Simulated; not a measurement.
One structure in several materials: (110) film, 5 layers, bare

These are PBE (plane waves to 420 eV, PAW) values and carry that method's errors.

Model cells with vacuum, each cut from its own PBE crystal and relaxed in the symmetry of the start; in-plane lattice held, smallest surface cell. Spin was allowed only where a name says so.

Spin-orbit coupling is left out.

```
material              gap (eV)
------------------  ----------
BN (zinc blende)          2.22
InP (zinc blende)         1.04
BP (zinc blende)          0.55
GaSb (zinc blende)        0.43
CdTe (zinc blende)  (withheld)
BAs (zinc blende)   (withheld)
ZnSe (zinc blende)        1.72
```

Q: Some entries are withheld; supply them.

A: 
- CdTe (zinc blende), gap (eV): 1.25
- BAs (zinc blende), gap (eV): 0.46
